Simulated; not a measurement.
## Response to strain in GaCuSe2

The reference is GaCuSe2 in the chalcopyrite structure (space group I-42d, No. 122; a = 5.508 Å, c = 10.962 Å). Axes: x, y, z lie along a, b, c of the conventional cell.

Strains are applied to the cell and any free atomic positions relax; under biaxial strain the out-of-plane vector relaxes too.

Calculations: LDA, without spin-orbit coupling.

Notes on the quantities. energy relative to the base: free energy F.

```csv
"biaxial strain, plane normal [001], relaxed out of plane (%)",energy relative to the base (meV/atom)
-3,11.4
-2.25,6.3
-1.5,?
-0.75,0.7
0,0.0
```

### Question
Fit ΔE = Aε² + Bε³ (ε in %) to the rows shown and predict the withheld row.

### Answer
Least squares on the printed values gives A = 1.18 and B = -0.027 meV/atom (largest residual 0.0 meV/atom); this predicts 2.8 meV/atom, and the run gives 2.8 meV/atom, in agreement.

No phonon test of stability was made. The final runs are not spin-polarised.
